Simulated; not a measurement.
The starting structures come from a database of crystals and need not be the phases stable at ambient conditions.

 Where the default PAW files enter, the runs use the earlier of the program's two default sets.

**Evanescent states of K2PtBr4 (P4/mmm, not sure to be the ambient phase, 7 atoms a cell, 34.2 Å³ an atom) along the normal of (100)**

These are PBEsol (plane waves, PAW) values and carry that method's errors.

The gap is the functional's own, uncorrected, and κ follows it; spin-orbit coupling is left out.

Energies count from the valence-band top; κ is the least over a 8×4 mesh across the current.

```csv
E (eV),κ (1/Å),where
0.04,0.187,Γ
0.12,0.298,Γ
0.20,0.326,Γ
0.28,0.325,Γ
0.36,[?],off Γ
0.44,[?],off Γ
0.52,[?],off Γ
0.60,[?],off Γ
0.68,[?],off Γ
0.76,[?],off Γ
0.84,[?],off Γ
0.92,[?],off Γ
1.00,[?],off Γ
1.08,0.192,off Γ
1.16,0.168,off Γ
1.24,0.138,off Γ
1.32,0.096,off Γ
```

Question: Some entries are withheld; supply them.

Answer: 
- 0.36, κ (1/Å): 0.320
- 0.44, κ (1/Å): 0.310
- 0.52, κ (1/Å): 0.299
- 0.60, κ (1/Å): 0.288
- 0.68, κ (1/Å): 0.275
- 0.76, κ (1/Å): 0.262
- 0.84, κ (1/Å): 0.247
- 0.92, κ (1/Å): 0.231
- 1.00, κ (1/Å): 0.213
